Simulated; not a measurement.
Take KNbO$_{3}$ (space group P4mm, No. 99) as the base.

```
CELL_PARAMETERS angstrom
      3.97498     0.00000     0.00000
      0.00000     3.97498     0.00000
      0.00000     0.00000     4.11021
ATOMIC_POSITIONS crystal
  Nb 0.50000 0.50000 0.45275
  K  0.00000 0.00000 0.93551
  O  0.50000 0.50000 0.90125
  O  0.50000 0.00000 0.40825
  O  0.00000 0.50000 0.40825
```

Method: r2SCAN (PAW; 500 eV plane waves; no spin-orbit coupling), earlier PAW set.

Before the change:

```
Item                  Result
-------------------  -------
c/a ratio              1.034
Lattice parameter a  3.975 Å
```

Perturbation: cell and atoms relaxed at a pressure of 9 GPa.

**Question.** Estimate the effect on the c/a ratio.

**Answer.** The c/a ratio shrinks by 0.023 to 1.011.

**Question.** How does this affect the lattice parameter a?

**Answer.** The lattice parameter a falls by 0.044 Å, from 3.975 Å to 3.931 Å.

Load acts through the strain it causes; cell and atoms are relaxed under it. No phonon test of stability was made. Competing high-pressure phases were not computed. This is not the structure that KNbO3 has at room temperature and ambient pressure.
